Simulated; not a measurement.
## GaN: pressure series

Consider GaN in the rock salt structure (space group Fm-3m, No. 225; a = 4.219 Å).

Cell and atoms are relaxed at each pressure.

Level of theory: PBEsol/PAW, no SOC.

Two rows of this table had their results exchanged by mistake.

```
pressure          volume per atom (Å³)  shortest distance (Å)  band gap
----------------  --------------------  ---------------------  --------
pressure −2 GPa                   9.47                  2.116   0.49 eV
pressure −1 GPa                   9.43                  2.113   0.51 eV
pressure 0.3 GPa                  9.38                  2.109   0.55 eV
pressure 0.7 GPa                  9.20                  2.095   0.67 eV
pressure 1.5 GPa                  9.33                  2.105   0.58 eV
pressure 3 GPa                    9.27                  2.101   0.62 eV
pressure 5 GPa                    9.36                  2.108   0.56 eV
pressure 7.5 GPa                  9.11                  2.089   0.73 eV
```

**Question.** Which two?

**Answer.** The rows for pressure 0.7 GPa and pressure 5 GPa: the volume has to fall steadily with pressure, so 9.36 Å³ belongs to pressure 0.7 GPa and 9.20 Å³ to pressure 5 GPa.

Load acts through the strain it causes; cell and atoms are relaxed under it. No phonon test of stability was made. No other phases were tried under pressure. This is not the structure that GaN has at room temperature and ambient pressure.
